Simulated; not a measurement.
Input and output of a self-consistent single point for CsVN2 (R3m, 8 atoms in the cell) (unnamed code).

Computed with PBEsol, default PAW files made with PBE (plane waves; the unnamed code).

The change in words: lattice scaled by 0.98; kpoints.mp_grid.grid: 5 5 5 → 3 3 3. Reference geometry:
```xyz
8
Lattice="0.0000 4.1928 4.1928 4.1928 0.0000 4.1928 4.1928 4.1928 0.0000" Properties=species:S:1:pos:R:3 pbc="T T T"
Cs     2.1253     2.1253     2.1253
Cs     0.0000     0.0000     0.0000
V      6.2892     6.2892     6.2892
V      4.1928     4.1928     4.1928
N      5.2410     5.2410     5.2410
N      5.2410     3.1446     3.1446
N      3.1446     3.1446     5.2410
N      3.1446     5.2410     3.1446
```

Reference input (self-consistent single point, DFT, PBEsol, plane waves, default PAW files made with PBE): basis.ecutwfc = 30.9 Ry; kpoints.mp_grid.grid = 5 5 5; hamiltonian.xc = pbesol; hamiltonian.pseudopotentials = {kind: paw} (the program's default PAW files); scf.occupations.method = fixed. This run's input differs from it in these lines:

Unnamed-code input:
```diff
@@ -2,14 +2,14 @@
   lattice:
-    - [0.00000000, 4.19279500, 4.19279500]
-    - [4.19279500, 0.00000000, 4.19279500]
-    - [4.19279500, 4.19279500, 0.00000000]
+    - [0.00000000, 4.10893900, 4.10893900]
+    - [4.10893900, 0.00000000, 4.10893900]
+    - [4.10893900, 4.10893900, 0.00000000]
   atoms:
-    - { symbol: Cs, position_ang: [2.12526909, 2.12526909, 2.12526909] }
+    - { symbol: Cs, position_ang: [2.08276365, 2.08276365, 2.08276365] }
     - { symbol: Cs, position_ang: [0.00000000, 0.00000000, 0.00000000] }
-    - { symbol: V, position_ang: [6.28919250, 6.28919250, 6.28919250] }
-    - { symbol: V, position_ang: [4.19279500, 4.19279500, 4.19279500] }
-    - { symbol: N, position_ang: [5.24099375, 5.24099375, 5.24099375] }
-    - { symbol: N, position_ang: [5.24099375, 3.14459625, 3.14459625] }
-    - { symbol: N, position_ang: [3.14459625, 3.14459625, 5.24099375] }
-    - { symbol: N, position_ang: [3.14459625, 5.24099375, 3.14459625] }
+    - { symbol: V, position_ang: [6.16340850, 6.16340850, 6.16340850] }
+    - { symbol: V, position_ang: [4.10893900, 4.10893900, 4.10893900] }
+    - { symbol: N, position_ang: [5.13617375, 5.13617375, 5.13617375] }
+    - { symbol: N, position_ang: [5.13617375, 3.08170425, 3.08170425] }
+    - { symbol: N, position_ang: [3.08170425, 3.08170425, 5.13617375] }
+    - { symbol: N, position_ang: [3.08170425, 5.13617375, 3.08170425] }
 basis:
@@ -17,3 +17,3 @@
 kpoints:
-  mp_grid: { grid: [5, 5, 5] }
+  mp_grid: { grid: [3, 3, 3] }
 hamiltonian:
```

Output (repeated stretches shortened):

```
SCF iter   1: F=—  HF=-18462.761296 eV  |F-HF|=—  |Δ(HF+E_count)|=         —  Δρ=7.92e-3  dr2=9.10e-2  ethr=1.77e-3  ⟨swp⟩=4.8  Hψ=844  notcnv=0  defer=34
all-band conjugate gradients solve this SCF's bands
preconditioner: auto → Resta (q_TF=auto, 2.398 Å⁻¹)
SCF iter   2: F=—  HF=-18462.735983 eV  |F-HF|=—  |Δ(HF+E_count)|=   2.53e-2  Δρ=2.68e-3  dr2=1.12e-2  ethr=1.42e-4  ⟨swp⟩=2.2  Hψ=417  notcnv=0  defer=33
   [... lines left out ...]
SCF iter   7: F=—  HF=-18462.733660 eV  |F-HF|=—  |Δ(HF+E_count)|=   1.54e-6  Δρ=3.08e-5  dr2=1.84e-6  ethr=2.85e-8  ⟨swp⟩=2.0  Hψ=343  notcnv=0  defer=21
SCF iter   8: F=—  HF=-18462.733661 eV  |F-HF|=—  |Δ(HF+E_count)|=   2.79e-7  Δρ=3.15e-5  dr2=2.11e-6  ethr=2.88e-9  ⟨swp⟩=2.2  Hψ=323  notcnv=0  defer=21
SCF iter   9: F=—  HF=-18462.733661 eV  |F-HF|=—  |Δ(HF+E_count)|=   1.22e-7  Δρ=1.44e-5  dr2=4.21e-7  ethr=2.88e-9  ⟨swp⟩=1.2  Hψ=222  notcnv=0  defer=21
SCF iter  10: F=-18462.733661 eV  HF=-18462.733661 eV  |F-HF|=1.03e-8  |Δ(HF+E_count)|=   2.80e-8  Δρ=2.38e-6  dr2=1.34e-8  ethr=1.56e-10  ⟨swp⟩=12.8  Hψ=1198  notcnv=0
SCF 1 converged in 10 iterations: F = -18462.733661 eV  dr2 = 1.34e-8
Free energy (F): -18462.733661 eV
Internal energy: -18462.733661 eV  (E = F + TS)
E sigma→0 (E₀):  -18462.733661 eV
Fermi energy:    8.750933 eV
--- Forces (eV/Å), atoms counted from 1 ---
  atom   1  Cs    -0.07972364    -0.07972364    -0.07972364
  atom   2  Cs     0.03768528     0.03768528     0.03768528
  atom   3  V      0.02223920     0.02223920     0.02223920
  atom   4  V      0.03087069     0.03087069     0.03087069
  atom   5  N      0.00553851     0.00553851     0.00553851
  atom   6  N     -0.01062123    -0.00299473    -0.00299473
  atom   7  N     -0.00299473    -0.00299473    -0.01062123
  atom   8  N     -0.00299473    -0.01062123    -0.00299473
--- Stress (GPa, compression-positive) ---
        2.844175      -0.042751      -0.042751
       -0.042751       2.844175      -0.042751
       -0.042751      -0.042751       2.844175
  P = ⅓ Tr σ = 2.8442 GPa (28.442 kbar)
  The stress holds the Pulay correction. Without it, at fixed plane waves, as pw.x and ABINIT print it: P = 2.5681 GPa
```

The run converged in 10 iterations. Against the reference run the free energy rises by 12.4 meV/atom, the pressure goes from -3.94 to 2.84 GPa, the largest force goes from 0.110 to 0.138 eV/Å and the gap on the mesh moves little (0.504 to 0.509 eV). The rise in energy is not the cost of compression: the reference cell is under negative pressure, so shrinking it this far should slightly lower the energy at a fixed mesh. The rise comes from the coarser k-mesh, and the changes in pressure and force also mix both effects.

The starting cell comes from a database of computed structures (which also holds hypothetical and non-ambient phases and stackings), without a prior relaxation at this level. Its lattice was rescaled by up to half a per cent. One atom was moved a little off its site on purpose. For this run, on top of that: lattice scaled by 0.98. The unnamed code's pressure includes its estimate of the finite-basis (Pulay) stress. Another mesh or the band path of this cell gives a smaller gap, so this value is not converged in the mesh.
